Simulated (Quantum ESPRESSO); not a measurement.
# Worked example: self-consistent single point of La2O3 (P-3m1, 5 atoms in the cell) in Quantum ESPRESSO

Method: PBE, GBRV 1.5 ultrasoft (PBE) pseudopotentials (plane waves; Quantum ESPRESSO).

Input:

```fortran
&CONTROL
  calculation = 'scf',
  outdir = './tmp/',
  pseudo_dir = './',
  verbosity = 'high',
  tprnfor = .true.,
  tstress = .true.,
/
&SYSTEM
  ibrav = 0,
  nat = 5,
  ntyp = 2,
  ecutwfc = 40,
  ecutrho = 200,
  occupations = 'smearing',
  smearing = 'fermi-dirac',
  degauss = 0.00147,
/
&ELECTRONS
  conv_thr = 1.0e-11,
/
ATOMIC_SPECIES
La   138.9055  la_pbe_v1.uspp.F.UPF
O     15.9990  o_pbe_v1.2.uspp.F.UPF
CELL_PARAMETERS {angstrom}
   1.9266599974    -3.3370730045     0.0000000000
   1.9266599974     3.3370730045     0.0000000000
   0.0000000000     0.0000000000     5.9951400000
ATOMIC_POSITIONS {alat}
La    0.5000000000    0.2886751346    0.3842918787
La    0.5000000000   -0.2886751346    1.1715456868
O     0.0000000000    0.0000000000    0.0000000000
O     0.5000000000    0.2886751346    1.0066269049
O     0.5000000000   -0.2886751346    0.5492106606
K_POINTS {automatic}
7 7 4  0 0 0
```

Output (repeated stretches shortened):

```
     Message from routine setup:
     using ibrav=0 with symmetry is DISCOURAGED, use correct ibrav instead
     G-vector sticks info
     --------------------
     sticks:   dense  smooth     PW     G-vecs:    dense   smooth      PW
     Sum         745     583    169                24939    17763    2881

     bravais-lattice index     =            0
     lattice parameter (alat)  =       7.2817  a.u.
     unit-cell volume          =     520.2316 (a.u.)^3
     number of atoms/cell      =            5
     number of atomic types    =            2
     number of electrons       =        40.00
     number of Kohn-Sham states=           24
     kinetic-energy cutoff     =      40.0000  Ry
     charge density cutoff     =     200.0000  Ry
     scf convergence threshold =      1.0E-11
     mixing beta               =       0.7000
     number of iterations used =            8  plain     mixing
     Exchange-correlation= SLA  PW   PBE  PBE
                           (   1   4   3   4   0   0   0)

     crystal axes: (cart. coord. in units of alat)
               a(1) = (   0.500000  -0.866025   0.000000 )
               a(2) = (   0.500000   0.866025   0.000000 )
               a(3) = (   0.000000   0.000000   1.555838 )

     reciprocal axes: (cart. coord. in units 2 pi/alat)
               b(1) = (  1.000000 -0.577350  0.000000 )
               b(2) = (  1.000000  0.577350 -0.000000 )
               b(3) = ( -0.000000  0.000000  0.642741 )

     ./la_pbe_v1.uspp.F.UPF
     Pseudo is Ultrasoft + core correction, Zval = 11.0
     Using radial grid of  995 points,  8 beta functions with:
     Q(r) pseudized with  8 coefficients,  rinner =    1.700   1.700   1.700
                                                       1.700   1.700   1.700
                                                       1.700

     ./o_pbe_v1.2.uspp.F.UPF
     Pseudo is Ultrasoft + core correction, Zval =  6.0
   [... lines left out ...]
         5        O      tau(   5) = (   0.5000000  -0.2886751   0.5492107  )

   Crystallographic axes

     site n.     atom                  positions (cryst. coord.)
         1        La     tau(   1) = (  0.3333333  0.6666667  0.2470000  )
         2        La     tau(   2) = (  0.6666667  0.3333333  0.7530000  )
         3        O      tau(   3) = (  0.0000000  0.0000000  0.0000000  )
         4        O      tau(   4) = (  0.3333333  0.6666667  0.6470000  )
         5        O      tau(   5) = (  0.6666667  0.3333333  0.3530000  )

     number of k points=    28  Fermi-Dirac smearing, width (Ry)=  0.0015
                       cart. coord. in units 2pi/alat
        k(    1) = (   0.0000000   0.0000000   0.0000000), wk =   0.0102041
        k(    2) = (   0.0000000   0.0000000   0.1606852), wk =   0.0204082
        k(    3) = (   0.0000000   0.0000000  -0.3213703), wk =   0.0102041
   [... 25 lines left out ...]

     Dense  grid:    24939 G-vectors     FFT dimensions: (  36,  36,  54)

     Smooth grid:    17763 G-vectors     FFT dimensions: (  30,  30,  45)

     Initial potential from superposition of free atoms

     starting charge      39.9359, renormalised to      40.0000

     negative rho (up, down):  1.380E-01 0.000E+00
     Self-consistent Calculation

     iteration #  1     ecut=    40.00 Ry     beta= 0.70
     Davidson diagonalization with overlap

---- Real-time Memory Report at c_bands before calling an iterative solver
           268 MiB given to the printing process from OS
            55 MiB allocation reported by mallinfo(arena+hblkhd)
------------------
     ethr =  1.00E-02,  avg # of iterations =  2.0

     negative rho (up, down):  1.362E-01 0.000E+00

     total energy              =    -301.86664217 Ry
     estimated scf accuracy    <       1.80037925 Ry

     iteration #  2     ecut=    40.00 Ry     beta= 0.70
     Davidson diagonalization with overlap

---- Real-time Memory Report at c_bands before calling an iterative solver
           301 MiB given to the printing process from OS
            67 MiB allocation reported by mallinfo(arena+hblkhd)
------------------
     ethr =  4.50E-03,  avg # of iterations =  5.2

     negative rho (up, down):  5.722E-02 0.000E+00

     total energy              =    -301.20384663 Ry
   [... lines left out ...]
     estimated scf accuracy    <       0.08338821 Ry

   [... 13 blocks of this kind left out ...]

     iteration # 17     ecut=    40.00 Ry     beta= 0.70
     Davidson diagonalization with overlap

---- Real-time Memory Report at c_bands before calling an iterative solver
           305 MiB given to the printing process from OS
            71 MiB allocation reported by mallinfo(arena+hblkhd)
------------------
     ethr =  1.00E-13,  avg # of iterations =  1.8

     negative rho (up, down):  9.560E-02 0.000E+00

     total energy              =    -302.83342070 Ry
     estimated scf accuracy    <          1.2E-11 Ry

     iteration # 18     ecut=    40.00 Ry     beta= 0.70
     Davidson diagonalization with overlap

---- Real-time Memory Report at c_bands before calling an iterative solver
           305 MiB given to the printing process from OS
            71 MiB allocation reported by mallinfo(arena+hblkhd)
------------------
     ethr =  1.00E-13,  avg # of iterations =  1.3

     negative rho (up, down):  9.560E-02 0.000E+00
     End of self-consistent calculation

          k = 0.0000 0.0000 0.0000 (  2261 PWs)   bands (ev):

   -18.9627 -18.6438  -6.4252  -5.1103  -4.5332  -2.3557  -2.3557  -2.0696
    -2.0696  -1.9266  -1.1921   8.1111   8.1111   8.3607   8.3607   8.5344
     8.9594  10.3272  10.3272  10.5658  15.2690  15.5726  15.5726  16.3213

     occupation numbers
     1.0000   1.0000   1.0000   1.0000   1.0000   1.0000   1.0000   1.0000
     1.0000   1.0000   1.0000   1.0000   1.0000   1.0000   1.0000   1.0000
     1.0000   1.0000   1.0000   1.0000   0.0000   0.0000   0.0000   0.0000

          k = 0.0000 0.0000 0.1607 (  2267 PWs)   bands (ev):

   -18.9192 -18.6912  -6.3173  -5.1048  -4.7164  -2.3212  -2.3212  -2.1055
    -2.1055  -1.8171  -1.1980   7.9098   7.9098   8.1722   8.5346   8.5346
     9.3490  10.2610  10.3933  10.3933  15.4376  15.6850  15.6850  16.3886

     occupation numbers
     1.0000   1.0000   1.0000   1.0000   1.0000   1.0000   1.0000   1.0000
     1.0000   1.0000   1.0000   1.0000   1.0000   1.0000   1.0000   1.0000
     1.0000   1.0000   1.0000   1.0000   0.0000   0.0000   0.0000   0.0000

   [... 26 blocks of this kind left out ...]

     the Fermi energy is    12.1790 ev

!    total energy              =    -302.83342070 Ry
     estimated scf accuracy    <          3.7E-12 Ry
     smearing contrib. (-TS)   =       0.00000000 Ry
     internal energy E=F+TS    =    -302.83342070 Ry

     The total energy is F=E-TS. E is the sum of the following terms:
     one-electron contribution =     -20.24768509 Ry
     hartree contribution      =      38.17470056 Ry
     xc contribution           =    -121.06840018 Ry
     ewald contribution        =    -199.69203600 Ry

     convergence has been achieved in  18 iterations

     negative rho (up, down):  9.560E-02 0.000E+00

     Forces acting on atoms (cartesian axes, Ry/au):

     atom    1 type  1   force =     0.00000000    0.00000000   -0.02536240
     atom    2 type  1   force =     0.00000000    0.00000000    0.02536240
     atom    3 type  2   force =     0.00000000   -0.00000000    0.00000000
     atom    4 type  2   force =     0.00000000    0.00000000   -0.00585230
     atom    5 type  2   force =     0.00000000    0.00000000    0.00585230

     Total force =     0.036810     Total SCF correction =     0.000001

     negative rho (up, down):  9.560E-02 0.000E+00
          total   stress  (Ry/bohr**3)                   (kbar)     P=      117.76
   0.00085130   0.00000000   0.00000000          125.23        0.00        0.00
   0.00000000   0.00085130   0.00000000            0.00      125.23        0.00
   0.00000000   0.00000000   0.00069894            0.00        0.00      102.82

   JOB DONE.
```

The run converged in 18 iterations.

The starting cell has typed, rounded lattice constants, without a prior relaxation at this level. Its lattice was rescaled by a random factor within 2.5 % of one. With a pressure of about 12 GPa the cell is away from its equilibrium volume at this level.

Cost on one core of a shared machine: roughly 40 s.
